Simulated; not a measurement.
zinc blende InAs, (001) cell, strained to InAs -3.0% (held in plane at the lattice of InAs strained by -3 %): strain -2.94 and -2.94 % in plane, +3.00 % along the normal after relaxing.

```xyz
4
Lattice="4.2464 0.0000 0.0000 0.0000 4.2464 0.0000 0.0000 0.0000 6.3726" Properties=species:S:1:pos:R:3 pbc="T T T"
In     0.0000     0.0000     0.0000
As     2.1232     0.0000     1.5932
In     2.1232     2.1232     3.1863
As     0.0000     2.1232     4.7795
```

Methods: PBE (plane waves to 420 eV, PAW); HSE06 (plane waves to 420 eV, PAW). Geometries and values that name no level are of the first. Spin–orbit coupling is left out; PBE gaps are too small against experiment. Its k-point mesh 7×7×5, Fermi–Dirac width 0.01 eV. HSE06 ran on meshes of its own (5×5×3); its edges and gaps are taken over the mesh and over extra points off it, mostly where PBE has its edges.

All levels ran on one geometry.

```json
[
 {"level": "PBE", "mesh": "7×7×5", "gap (eV)": "under 0.05", "valence edge over the mean potential (eV)": "–", "conduction edge (eV)": "–"},
 {"level": "HSE06", "mesh": "5×5×3", "gap (eV)": "0.18", "valence edge over the mean potential (eV)": "1.66", "conduction edge (eV)": "1.84"}
]
```
